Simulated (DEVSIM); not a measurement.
System: TiN/SiO2/n-Ge capacitor, at 250 K.

| layer (left to right) | material | thickness (nm) | Nd (cm⁻³) |
|---|---|---|---|
| 1 | SiO2 | 1.10 | - |
| 2 | Ge | 1800 | 1.1e17 |

Metal gate on the left, work function 4.7 eV. Fixed charge at the semiconductor interface -1.2e11 cm⁻² (in units of +e); no interface traps.

This is a model device: material constants are rounded textbook-type values typed into the input, and sizes, dopings and lifetimes were drawn at random. Values at 300 K; Nc and Nv go as T^1.5, mobilities as T to minus their exponent, the gap by Varshni's rule with the affinity fixed.

```
parameter         SiO2        Ge
----------------  ----  --------
gap (eV)             9     0.664
affinity (eV)      0.9         4
permittivity       3.9        16
Nc (cm⁻³)            -   1.04e19
Nv (cm⁻³)            -      6e18
Varshni α (eV/K)     -  0.000477
Varshni β (K)        -       235
```

Simulated with DEVSIM: 1D Poisson equation in equilibrium, Boltzmann statistics, complete ionisation; no quantum confinement or tunnelling. Metal contacts follow the ideal Schottky-Mott rule: no Fermi-level pinning, no interface dipoles.

Base results: flat-band voltage (V) 0.61; threshold voltage (band bending 2φF) (V) 0.05; capacitance of the dielectric stack (μF/cm²) 3.14; minimum of the low-frequency capacitance (μF/cm²) 0.170.

Question: What follows from this one change: interface trap density 0 → 1e+11 cm^-2 eV^-1?

Answer: flat-band voltage little changed (0.62 V); threshold voltage (band bending 2φF) little changed (0.05 V); capacitance of the dielectric stack little changed (3.14 μF/cm²); minimum of the low-frequency capacitance 0.170 → 0.185 μF/cm².

Question: What follows from this one change: fixed charge -1.2e+11 → 4.08e+12 cm^-2?

Answer: flat-band voltage 0.61 → 0.40 V; threshold voltage (band bending 2φF) 0.05 → -0.16 V; capacitance of the dielectric stack little changed (3.14 μF/cm²); minimum of the low-frequency capacitance little changed (0.172 μF/cm²).

Question: What follows from this one change: SiO2 thickness 0.0011 → 0.00077 μm?

Answer: flat-band voltage little changed (0.61 V); threshold voltage (band bending 2φF) 0.05 → 0.07 V; capacitance of the dielectric stack 3.14 → 4.48 μF/cm²; minimum of the low-frequency capacitance little changed (0.172 μF/cm²).

Question: What follows from this one change: substrate doping 1.1e+17 → 2.2e+17 cm^-3?

Answer: flat-band voltage 0.61 → 0.63 V; threshold voltage (band bending 2φF) 0.05 → 0.02 V; capacitance of the dielectric stack little changed (3.14 μF/cm²); minimum of the low-frequency capacitance 0.170 → 0.227 μF/cm².

Question: What follows from this one change: gate work function 4.7 → 5 eV?

Answer: flat-band voltage 0.61 → 0.91 V; threshold voltage (band bending 2φF) 0.05 → 0.35 V; capacitance of the dielectric stack little changed (3.14 μF/cm²); minimum of the low-frequency capacitance little changed (0.170 μF/cm²).
